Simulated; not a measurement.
Start of a relaxation of (AlN)1/(ZnO)9 wurtzite (10-10) superlattice on AlN:

```
CELL_PARAMETERS angstrom
      3.13023     0.00000     0.00000
      0.00000     5.01815     0.00000
      0.00000     0.00000    29.28269
ATOMIC_POSITIONS crystal
  Al 0.00000 0.00000 0.00000
  N  0.00000 0.37600 0.00000
  Al 0.50000 0.50000 0.03086
  N  0.50000 0.87600 0.03086
  Zn 0.50000 0.00000 0.09533
  O  0.50000 0.37600 0.09533
  Zn 0.00000 0.50000 0.12893
  O  0.00000 0.87600 0.12893
  Zn 0.00000 0.00000 0.19615
  O  0.00000 0.37600 0.19615
  Zn 0.50000 0.50000 0.22976
  O  0.50000 0.87600 0.22976
  Zn 0.50000 0.00000 0.29698
  O  0.50000 0.37600 0.29698
  Zn 0.00000 0.50000 0.33058
  O  0.00000 0.87600 0.33058
  Zn 0.00000 0.00000 0.39780
  O  0.00000 0.37600 0.39780
  Zn 0.50000 0.50000 0.43141
  O  0.50000 0.87600 0.43141
  Zn 0.50000 0.00000 0.49863
  O  0.50000 0.37600 0.49863
  Zn 0.00000 0.50000 0.53223
  O  0.00000 0.87600 0.53223
  Zn 0.00000 0.00000 0.59945
  O  0.00000 0.37600 0.59945
  Zn 0.50000 0.50000 0.63306
  O  0.50000 0.87600 0.63306
  Zn 0.50000 0.00000 0.70027
  O  0.50000 0.37600 0.70027
  Zn 0.00000 0.50000 0.73388
  O  0.00000 0.87600 0.73388
  Zn 0.00000 0.00000 0.80110
  O  0.00000 0.37600 0.80110
  Zn 0.50000 0.50000 0.83471
  O  0.50000 0.87600 0.83471
  Zn 0.50000 0.00000 0.90192
  O  0.50000 0.37600 0.90192
  Zn 0.00000 0.50000 0.93553
  O  0.00000 0.87600 0.93553
```

All values below come from PBE (plane waves to 420 eV, PAW). No spin–orbit coupling. Its k-point mesh 8×5×1, Fermi–Dirac width 0.01 eV.

Held fixed: cell quantities a, b, angles; free forces relaxed under 0.02 eV/Å.

### Question
What does it relax into, and how much energy is released?

### Answer
The energy falls by 1.615 eV, and the end has space group Pmn2_1, which the start had and the run cannot lower.

```
CELL_PARAMETERS angstrom
      3.13023     0.00000     0.00000
      0.00000     5.01815     0.00000
      0.00000     0.00000    29.56811
ATOMIC_POSITIONS crystal
  Al 0.00000 0.98251 0.00030
  N  0.00000 0.35428 0.00348
  Al 0.50000 0.48251 0.03056
  N  0.50000 0.85428 0.02738
  Zn 0.50000 0.97955 0.09075
  O  0.50000 0.38744 0.09070
  Zn 0.00000 0.49286 0.12866
  O  0.00000 0.88947 0.12979
  Zn 0.00000 0.99217 0.19377
  O  0.00000 0.38885 0.19266
  Zn 0.50000 0.49319 0.22976
  O  0.50000 0.88898 0.23080
  Zn 0.50000 0.99303 0.29504
  O  0.50000 0.38907 0.29406
  Zn 0.00000 0.49308 0.33101
  O  0.00000 0.88899 0.33192
  Zn 0.00000 0.99312 0.39621
  O  0.00000 0.38907 0.39534
  Zn 0.50000 0.49310 0.43225
  O  0.50000 0.88903 0.43309
  Zn 0.50000 0.99312 0.49740
  O  0.50000 0.38906 0.49657
  Zn 0.00000 0.49312 0.53346
  O  0.00000 0.88906 0.53429
  Zn 0.00000 0.99310 0.59861
  O  0.00000 0.38903 0.59777
  Zn 0.50000 0.49312 0.63465
  O  0.50000 0.88907 0.63552
  Zn 0.50000 0.99308 0.69985
  O  0.50000 0.38899 0.69894
  Zn 0.00000 0.49303 0.73582
  O  0.00000 0.88907 0.73680
  Zn 0.00000 0.99319 0.80110
  O  0.00000 0.38898 0.80006
  Zn 0.50000 0.49217 0.83709
  O  0.50000 0.88885 0.83819
  Zn 0.50000 0.99286 0.90220
  O  0.50000 0.38947 0.90107
  Zn 0.00000 0.47955 0.94011
  O  0.00000 0.88744 0.94016
```
